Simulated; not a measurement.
A stack in vacuum: 2 layers of BP-ML, twisted by 32.2° from the antiparallel setting (BP-ML is planar boron phosphide; BP-ML a predicted or substrate-bound sheet, here free).

The numbers are results of PBE+D3(BJ) (plane waves to 420 eV, PAW), not measurements. Scalar-relativistic, without spin–orbit coupling; PBE gaps are too small against experiment. Its k-point mesh 3×3×1, Fermi–Dirac width 0.01 eV. A dipole correction is on.

**Question.** Predict its spacing, binding and gap.

**Answer.** 
| Item | Value |
|---|---|
| gap between facing atomic planes | 3.68 Å |
| step of the vacuum level across the stack (top less bottom) | 0.00 eV |
| interaction energy of the frozen layers | -16.6 meV/Å² |
| interaction energy without the D3 term at this geometry | +3.8 meV/Å² |
| PBE gap over the mesh and listed points off it | 0.83 eV |
| valence and conduction edges under the vacuum level of the lower face | 5.21 and 4.38 eV |
